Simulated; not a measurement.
Worked example: self-consistent single point of Co4N (Pm-3m, 5 atoms in the cell) in the unnamed code.

Method of the run: LDA (PW92), PAW files made with PBE (plane waves; the unnamed code).

```
CELL_PARAMETERS angstrom
      3.70953     0.00000     0.00000
      0.00000     3.70953     0.00000
      0.00000     0.00000     3.70953
ATOMIC_POSITIONS crystal
  Co 0.50000 0.00000 0.00000
  Co 0.00000 0.50000 0.00000
  Co 0.00000 0.00000 0.50000
  Co 0.50000 0.50000 0.50000
  N  0.00000 0.00000 0.00000
```
Moments meant for the start (each program seeds them in its own way; μB, in the order of the atoms Co Co Co Co N): 3.0 3.0 3.0 3.0 0.0.

Reference input (self-consistent single point, DFT, PBEsol, plane waves, PAW files made with PBE): kpoints.mp_grid.grid = 9 9 9; hamiltonian.xc = pbesol; hamiltonian.pseudopotentials = {kind: paw} (the program's default PAW files); magnetization.spin_polarized = true; scf.occupations.method = fermi_dirac; scf.occupations.width = 0.0073 Ry. This run's input differs from it in these lines:

Unnamed-code input:
```diff
@@ -15,3 +15,3 @@
 hamiltonian:
-  xc: pbesol
+  xc: lda
   pseudopotentials: { paw: { folder: ./paw }, kind: paw }
```

Output (repeated stretches shortened):

```
SCF iter   1: F=—  HF=-20621.798522 eV  |F-HF|=—  |Δ(HF+E_count)|=         —  Δρ=1.46e-1 (↑1.46e-1 ↓1.31e-1)  dr2=2.29e0  dr2_m=8.41e0  M=6.708 μB ∫|m|=6.921 μB  β_m=0.30  ethr=3.10e-3  ⟨swp⟩=5.9  Hψ=11889  notcnv=0  defer=22
Mixer restart at iter 1: flushing history
all-band conjugate gradients solve this SCF's bands
preconditioner: auto → Kerker (q_TF=auto, 2.896 Å⁻¹)
   [... lines left out ...]
SCF iter  14: F=—  HF=-20624.822650 eV  |F-HF|=—  |Δ(HF+E_count)|=   2.54e-8  Δρ=8.02e-6 (↑2.18e-6 ↓8.02e-6)  dr2=3.99e-8  dr2_m=5.89e-9  M=6.059 μB ∫|m|=6.322 μB  β_m=0.98  ethr=8.56e-10  ⟨swp⟩=2.3  Hψ=4732  notcnv=0  defer=276
SCF iter  15: F=-20624.822650 eV  HF=-20624.822650 eV  |F-HF|=1.33e-8  |Δ(HF+E_count)|=   1.38e-9  Δρ=5.02e-6 (↑8.08e-7 ↓5.02e-6)  dr2=1.52e-8  dr2_m=2.27e-9  M=6.059 μB ∫|m|=6.322 μB  ethr=5.47e-11  ⟨swp⟩=8.3  Hψ=15608  notcnv=0
SCF 1 converged in 15 iterations: F = -20624.822650 eV  dr2 = 1.52e-8
Magnetization: 6.0590 μB (39.5295 up, 33.4705 down)
Absolute magnetization: 6.3236 μB (∫|ρ↑−ρ↓|, with the PAW one-centre terms)
Spin contamination: 0.0468 ħ² per cell (⟨S²⟩ above its minimum at these occupations)
Per-site moments (μB) at R_I (Å): [(1.3028775585045718, 0.7650905625000001), (1.3028775585045729, 0.7650905625000001), (1.3028775585045715, 0.7650905625000001), (1.9118042423787729, 1.08200144993116), (0.08156384153048536, 0.7650905625000001)]
Free energy (F): -20624.822650 eV
Internal energy: -20624.603278 eV  (E = F + TS)
E sigma→0 (E₀):  -20624.712964 eV
Entropy (-TS):   -0.219372 eV (-43.874 meV/atom)
Fermi energy:    17.103749 eV
--- Forces (eV/Å), atoms counted from 1 ---
  atom   1  Co     0.00000000    -0.00000000    -0.00000000
   [... zero for the other atoms too ...]
--- Stress (GPa, compression-positive) ---
      -15.273232       0.000000      -0.000000
       -0.000000     -15.273232      -0.000000
        0.000000       0.000000     -15.273232
  P = ⅓ Tr σ = -15.2732 GPa (-152.732 kbar)
  The stress holds the Pulay correction. Without it, at fixed plane waves, as pw.x and ABINIT print it: P = -15.5366 GPa
```

The run converged in 15 iterations. Against the reference run the pressure goes from -7.39 to -15.27 GPa and the size of the net moment goes from 1.24 to 1.21 μB/atom.

The starting cell comes from a database of computed structures (which also holds hypothetical and non-ambient phases and stackings), without a prior relaxation at this level. The magnetic order is the one reached from the typed start; others were not searched systematically. With a pressure of about -15 GPa the cell is away from its equilibrium volume at this level. The unnamed code's pressure includes its estimate of the finite-basis (Pulay) stress.
